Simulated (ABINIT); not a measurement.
Input and output of a self-consistent single point for Li₃C (Fm-3m, 4 atoms in the cell) (ABINIT).

Method of the run: PBEsol, norm-conserving pseudopotentials (PseudoDojo nc-sr-04 PBEsol standard) (plane waves; ABINIT).

```yaml
crystal:
  lattice:
    - [0.00000, 2.63994, 2.63994]
    - [2.63994, 0.00000, 2.63994]
    - [2.63994, 2.63994, 0.00000]
  atoms:
    - { symbol: Li, position: [0.75000, 0.75000, 0.75000] }
    - { symbol: Li, position: [0.25000, 0.25000, 0.25000] }
    - { symbol: Li, position: [0.50000, 0.50000, 0.50000] }
    - { symbol: C, position: [0.00000, 0.00000, 0.00000] }
```

Reference input (self-consistent single point, DFT, PBEsol, plane waves, norm-conserving pseudopotentials (PseudoDojo nc-sr-04 PBEsol standard)): pseudos = [Li.upf, C.upf]; ecut = 41 Ha; ixc = -116133; occopt = 7; tsmear = 0.136 eV; ngkpt = 7 7 7; nshiftk = 1; shiftk = 0 0 0; potentials = PseudoDojo nc-sr-04 PBEsol standard; nband = 12; kptopt = 1; nstep = 50. This run's input differs from it in these lines:

```diff
@@ -19,3 +19,3 @@
 ixc -116133
-occopt 7
+occopt 5
 tsmear 0.136 eV
```

The program printed (abridged):

```
--- !BeginCycle
solver: {iscf: 7, nstep: 50, nline: 4, wfoptalg: 0, }
tolerances: {tolvrs: 1.00E-12, }
...

     iter   Etot(hartree)      deltaE(h)  residm     vres2
 ETOT  1  -27.352114841192    -2.735E+01 8.170E-02 2.476E+02
 ETOT  2  -27.379390493696    -2.728E-02 1.716E-03 1.503E+02
 ETOT  3  -27.398945121546    -1.955E-02 5.137E-04 1.043E+00
 ETOT  4  -27.399031971340    -8.685E-05 5.947E-04 9.339E-03
 ETOT  5  -27.399032459068    -4.877E-07 4.897E-05 5.147E-04
 ETOT  6  -27.399032475906    -1.684E-08 9.888E-05 3.415E-06
 ETOT  7  -27.399032476146    -2.409E-10 6.690E-06 1.285E-07
 ETOT  8  -27.399032476162    -1.564E-11 1.380E-05 4.211E-10
 ETOT  9  -27.399032476163    -1.329E-12 9.187E-07 8.670E-12
 ETOT 10  -27.399032476163     4.619E-14 1.903E-06 3.455E-14
 At SCF step   10       vres2   =  3.45E-14 < tolvrs=  1.00E-12 =>converged.

 Cartesian components of stress tensor (hartree/bohr^3)
  sigma(1 1)=  4.53808870E-05  sigma(3 2)=  0.00000000E+00
  sigma(2 2)=  4.53808870E-05  sigma(3 1)=  0.00000000E+00
  sigma(3 3)=  4.53808870E-05  sigma(2 1)=  0.00000000E+00

 ----iterations are completed or convergence reached----

 reduced coordinates (array xred) for    4 atoms
       0.750000000000      0.750000000000      0.750000000000
       0.250000000000      0.250000000000      0.250000000000
       0.500000000000      0.500000000000      0.500000000000
       0.000000000000      0.000000000000      0.000000000000
 cartesian forces (eV/Angstrom) at end:
    1     -0.00000000000000    -0.00000000000000    -0.00000000000000
   [... lines left out ...]
 Fermi (or HOMO) energy (hartree) =   0.09442   Average Vxc (hartree)=  -0.35621
 Fermi (or HOMO) energy (eV) =   2.56932   Average Vxc (eV)=  -9.69299
   [... lines left out ...]
total_energy        : -2.73990324761634E+01
total_energy_eV     : -7.45565590101488E+02
band_energy         : -9.38235923189760E+00
...

-Cartesian components of stress tensor (GPa)         [Pressure= -1.3352E+00 GPa]
- sigma(1 1)=  1.33515157E+00  sigma(3 2)=  0.00000000E+00
- sigma(2 2)=  1.33515157E+00  sigma(3 1)=  0.00000000E+00
- sigma(3 3)=  1.33515157E+00  sigma(2 1)=  0.00000000E+00

 Calculation completed.
```

The run converged in 10 iterations. Against the reference run the free energy rises by 3.6 meV/atom and the pressure hardly changes (-1.29 to -1.34 GPa).

The starting cell comes from a database of computed structures (which also holds hypothetical and non-ambient phases and stackings), without a prior relaxation at this level.

Cost on one core of a shared machine: roughly 40 s.
